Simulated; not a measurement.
```yaml
crystal:
  lattice:
    - [2.87922, 0.00000, 0.00000]
    - [-1.43961, 2.49348, 0.00000]
    - [0.00000, 0.00000, 34.25100]
  atoms:
    - { symbol: Ti, position: [0.33333, 0.66667, 0.26502] }
    - { symbol: Ti, position: [0.66667, 0.33333, 0.32841] }
    - { symbol: Ti, position: [0.33333, 0.66667, 0.39777] }
    - { symbol: Ti, position: [0.66667, 0.33333, 0.46233] }
    - { symbol: Au, position: [0.00000, 0.00000, 0.52714] }
    - { symbol: Au, position: [0.33333, 0.66667, 0.59844] }
    - { symbol: Au, position: [0.66667, 0.33333, 0.66889] }
    - { symbol: Au, position: [0.00000, 0.00000, 0.74029] }
```

Methods: PBE+D3(BJ) (plane waves to 420 eV, PAW); r2SCAN (plane waves to 500 eV, PAW). Geometries and values that name no level are of the first. No spin–orbit coupling; the runs are not spin-polarised. Its k-point mesh 18×18×1, Fermi–Dirac width 0.05 eV. A dipole correction is on.

**Question.** Name the layers and their stacking, and give its binding.

**Answer.** Au-slab (1×1) on Ti-slab (1×1), started at parallel, no shift (facing atoms over hollows or bridges; layers strained to one cell); the local minimum reached from a spacing of 2.2 Å, and another start can end elsewhere.
The step of the vacuum level across the stack (top less bottom) is +0.76 eV, the in-plane strain of Au-slab against the same thin slab relaxed alone is +2.1 % and the interaction energy of the frozen layers is -304.7 meV/Å². The interaction energy without the D3 term at this geometry is -210.7 meV/Å². The interaction energy at r2SCAN, without a dispersion term, at this geometry comes out as -242.3 meV/Å². The work functions of the lower and upper faces is 4.47 and 5.23 eV.
